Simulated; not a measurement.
Consider C in the diamond structure (space group Fd-3m, No. 227; a = 3.572 Å). Axes: x, y, z lie along the cube axes.

The values are results of PBE (plane waves to 420 eV, PAW, no spin-orbit coupling), earlier PAW set, not measurements.

For the base:

| Item | Result |
|---|---|
| Valley order | a point along ⟨100⟩, about 1.2 Å⁻¹ from Γ 4.13 eV |
| Shortest interatomic distance | 1.547 Å |
| Valence-band top at Γ | 0.00, 0.00, 0.00 eV |

Perturbation: the cell is stretched by 5.58 % along y with no lateral relaxation, atoms relaxed at fixed cell.

Q: How does this affect the stress, valley order, shortest interatomic distance and valence-band top at Γ?

A: The stress (xx, yy, zz, yz, xz, xy; compression positive) is (-4.47, -54.36, -4.47, 0.00, 0.00, 0.00) GPa; the valley order (the lowest conduction-band minima on the path, energy above the VBM, named in the base's zone) goes from a point along ⟨100⟩, about 1.2 Å⁻¹ from Γ 4.13 eV to a point along [100], about 1.3 Å⁻¹ from Γ 3.34 eV; a point along [010], about 1.3 Å⁻¹ from Γ 4.56 eV; the shortest interatomic distance increases by 0.029 Å (1.547 Å → 1.576 Å); the valence-band top at Γ (three highest levels, from the VBM) changes from 0.00, 0.00, 0.00 eV to 0.00, 0.00, -0.83 eV.

The levels and masses belong to the bands next to the band gap. The cells carry an imposed strain or load. No phonon test of stability was made.

The program is a quantum-chemistry and plane-wave code.
